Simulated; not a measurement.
The structure below was relaxed with Kohn–Sham DFT with the PBEsol functional, run with PAW and 420 eV plane waves, without spin-orbit coupling.

```
GaGe
1.0
    5.52124     0.00000     0.00000
    0.00000     3.62879     0.00000
    0.00000     0.00000     7.45109
Ga Ge
4 4
Cartesian
  5.46686   0.90720   1.22292
  2.70624   0.90720   2.50263
  0.05438   2.72160   6.22817
  2.81500   2.72160   4.94846
  0.77348   0.90720   4.34999
  3.53410   0.90720   6.82664
  4.74777   2.72160   3.10109
  1.98714   2.72160   0.62445
```

Find the space group and the Wyckoff positions.

Space group Pnma (No. 62); a = 5.521 Å, b = 3.629 Å, c = 7.451 Å, α = β = γ = 90.00°

| atom | site | symmetry | x | y | z |
|---|---|---|---|---|---|
| Ga | 4c | .m. | 0.4902 | 0.2500 | 0.3359 |
| Ge | 4c | .m. | 0.1401 | 0.2500 | 0.5838 |

Describe the coordination.

The crystal has 8 atoms in its conventional cell. Lattice parameters: a = 5.5212 Å, b = 3.6288 Å, c = 7.4511 Å, α = β = γ = 90.00°. Ga is coordinated by 5 Ge at 2.674–2.796 Å and 1 Ge at 3.235 Å. Ge has 5 Ga at 2.674–2.796 Å and 1 Ga at 3.235 Å and 2 Ge at 2.692 Å. (Neighbours: up to the widest gap in distance over summed covalent radii, below 1.35, at either atom; cation-cation and far metal-metal contacts left out.)

A substituted structure can be a hypothetical phase: it was relaxed in the symmetry of its start and not tested for stability.
